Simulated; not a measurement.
MgO2H2 (P-3m1, No. 164) was calculated with Hartree–Fock (PAW).

Run with plane-wave cutoff 460 eV, 9×9×6 k mesh (along the axes of the cell as run), Fermi–Dirac smearing 0.01 eV, scalar-relativistic PAW data made under PBE.

Computed at the level's own relaxed cell.

```
MgH2O2
1.0
    1.57131    -2.72158     0.00000
    1.57131     2.72158     0.00000
    0.00000     0.00000     5.30151
Mg H O
1 2 2
Cartesian
  0.00000   0.00000   0.00000
  1.57131   0.90719   1.96939
  1.57131  -0.90719   3.33212
  1.57131   0.90719   1.03499
  1.57131  -0.90719   4.26652
```

### Question
List the 11 lowest band energies at Γ above −25 eV (eV, relative to the valence band maximum), grouping those that round alike.

### Answer
At Γ: -23.75, -22.78, -7.48, -3.88, -0.77 (×2), 0.00 (×2), 14.28, 19.56, 23.05.

Note: the cell is over a tenth larger than the published one: the level's own overestimate first of all, though another phase or state, or a fault of the published cell, is possible; the run warned that its exchange threshold was loose for the stress.
